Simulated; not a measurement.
BeSe: strain along the normal

BeSe (zinc blende, F-43m, 16.865 Å³/atom at rest) under an equal strain ε in the (111) plane with the normal axis free, as in a coherent film. PBEsol in a plane-wave DFT program (PAW, default set), 420 eV, 11×11×11 Γ-centred mesh, Fermi-Dirac smearing 0.05 eV; ions are relaxed within the symmetry of each cell.

Here s stands for strain and y for normal strain.

```
strain (%)  normal strain (%)
----------  -----------------
-1.25                    0.52
-0.83                    0.35
-0.42                    0.17
0.00                     0.00
0.42                    -0.17
0.83                    -0.34
1.25                    -0.51
2.50                        ?
```

Taking a straight line for y over the 7 complete rows: Means: s 0, y 0.003. About the means, the sum of products is -2.0030 and the sum of squares of s is 4.8556; the slope is their ratio. Least squares gives y = 0.003 - 0.4125·s. Residuals (row less fit): 0.001, 0.005, -0.006, -0.003, 0.000, -0.001, 0.003; standard error 0.004 (degrees of freedom: 5). The slope, -0.41 ± 0.00, is the elastic response of the normal axis.

Task: Estimate the missing y (s = 2.50); what did the run itself give?

Result: y = 0.003 - 0.4125 × 2.50 = -1.028%. The calculation gives -1.01%, 0.018% above the prediction (1.2 % of the range of y in the table). The row lies outside the fitted rows, so this is an extrapolation. The fitted rows scatter only by rounding.

Rows are the converged runs of the series near zero and its far end; series whose fitted rows scatter by over a few per cent of the range, as at a crossing or softening among them, aren't shown in this form. Most that stay on the fit to the last digits aren't either.
